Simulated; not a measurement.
Take ZnInGaO4 (space group R3m, No. 160; a = 3.356 Å, c = 26.111 Å (hexagonal axes)) as the base. This is an ordered model: Ga and Zn have separate layers here, while they share sites at random in the real crystal.

Computed with DFT with PBE, PAW potentials and a 420 eV plane-wave cutoff, spin-orbit coupling left out.

Carriers are added at fixed cell with a uniform background, and the atoms are relaxed; the Fermi–Dirac width is that of 300 K.

One change was made to it. Results:

```tsv
quantity	base	after
gap between the host's bands	1.11 eV	1.08 eV
Fermi level relative to the doped band's edge (positive inside the band; to 0.05 eV)	–	+1.65 eV
```

Which of these changes matches the shifts?
A. electrons 1.0×10^22 cm⁻³
B. electrons 2.0×10^21 cm⁻³
C. holes 2.0×10^22 cm⁻³
D. holes 2.0×10^21 cm⁻³

B, electrons 2.0×10^21 cm⁻³. For comparison, the Fermi level from band edge in the other runs: holes 2.0×10^21 cm⁻³ gives +0.05 eV; electrons 1.0×10^22 cm⁻³ gives +3.25 eV; holes 2.0×10^22 cm⁻³ gives +0.15 eV.

Charged cell with a jellium background: band edges are those of the host's band count, energies are not comparable with the neutral cell, and many-body gap narrowing is missing. All runs are without spin polarisation, though holes in flat oxygen 2p bands can turn magnetic. Stability against distortions was not tested.
